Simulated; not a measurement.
A computed series for WSi2: point defects

Take a 15-atom supercell of WSi₂ (space group I4/mmm, No. 139; a = 3.229 Å, c = 7.867 Å) at its relaxed geometry as the base.

One neutral defect a cell, atoms relaxed at fixed cell.

Levels (PAW): PBE (420 eV, no spin-orbit coupling); PBEsol (420 eV, scalar-relativistic without spin-orbit coupling).

The base cell above is that of PBE; each level relaxes its own structures.

```tsv
case	largest displacement of a host atom from its site in the perfect cell, PBE	largest displacement of a host atom from its site in the perfect cell, PBEsol
Si interstitial (started about 1.7 Å from the nearest host atom)	0.45 Å	0.45 Å
W vacancy	0.09 Å	0.09 Å
W interstitial (started about 1.7 Å from the nearest host atom)	1.55 Å	1.53 Å
```

The two levels differ by a few hundredths of an ångström at most. They put the cases in the same order.

In so small a cell the defect repeats every few ångströms: this is an ordered compound, not a dilute defect. All final runs are without spin polarisation.
